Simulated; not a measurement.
Start of a relaxation of (Ga,Zn)(N,O) alloy cell GaZn3NO3 (wurtzite start), prepared with a machine-learned potential:

```yaml
crystal:
  lattice:
    - [6.58914, 0.00000, 0.00194]
    - [0.00000, 5.68617, 0.00000]
    - [0.00157, 0.00000, 5.28454]
  atoms:
    - { symbol: Ga, position: [0.00871, 0.32718, 0.99034] }
    - { symbol: Zn, position: [0.48810, 0.33702, 0.99946] }
    - { symbol: Zn, position: [0.26032, 0.85287, 0.00784] }
    - { symbol: Zn, position: [0.74850, 0.83347, 0.00288] }
    - { symbol: Zn, position: [0.26032, 0.14713, 0.50784] }
    - { symbol: Zn, position: [0.74850, 0.16653, 0.50288] }
    - { symbol: Zn, position: [0.48810, 0.66298, 0.49946] }
    - { symbol: Ga, position: [0.00871, 0.67282, 0.49034] }
    - { symbol: O, position: [0.98442, 0.35644, 0.35654] }
    - { symbol: O, position: [0.50639, 0.32894, 0.37987] }
    - { symbol: N, position: [0.24078, 0.82098, 0.37931] }
    - { symbol: O, position: [0.76276, 0.82715, 0.38775] }
    - { symbol: N, position: [0.24078, 0.17902, 0.87931] }
    - { symbol: O, position: [0.76276, 0.17285, 0.88775] }
    - { symbol: O, position: [0.50639, 0.67106, 0.87987] }
    - { symbol: O, position: [0.98442, 0.64356, 0.85654] }
```

All values below come from PBE (plane waves to 420 eV, PAW). No spin–orbit coupling. Its k-point mesh 3×4×4, Fermi–Dirac width 0.01 eV.

Held fixed: nothing of the cell; free forces relaxed under 0.03 eV/Å.

Q: What does it relax into, and how much energy is released?

A: The energy falls by 0.021 eV, and the end has space group Pc, which the start had and the run cannot lower.

```yaml
crystal:
  lattice:
    - [6.58344, 0.00000, 0.00737]
    - [0.00000, 5.66408, 0.00000]
    - [0.00592, 0.00000, 5.28837]
  atoms:
    - { symbol: Ga, position: [0.00753, 0.32906, 0.99131] }
    - { symbol: Zn, position: [0.48672, 0.33732, 0.00081] }
    - { symbol: Zn, position: [0.25942, 0.85297, 0.00821] }
    - { symbol: Zn, position: [0.74909, 0.83353, 0.00183] }
    - { symbol: Zn, position: [0.25942, 0.14703, 0.50821] }
    - { symbol: Zn, position: [0.74909, 0.16647, 0.50183] }
    - { symbol: Zn, position: [0.48672, 0.66268, 0.50081] }
    - { symbol: Ga, position: [0.00753, 0.67094, 0.49131] }
    - { symbol: O, position: [0.98731, 0.35361, 0.35715] }
    - { symbol: O, position: [0.50665, 0.32750, 0.38086] }
    - { symbol: N, position: [0.24165, 0.82222, 0.37718] }
    - { symbol: O, position: [0.76162, 0.82616, 0.38665] }
    - { symbol: N, position: [0.24165, 0.17778, 0.87718] }
    - { symbol: O, position: [0.76162, 0.17384, 0.88665] }
    - { symbol: O, position: [0.50665, 0.67250, 0.88086] }
    - { symbol: O, position: [0.98731, 0.64639, 0.85715] }
```
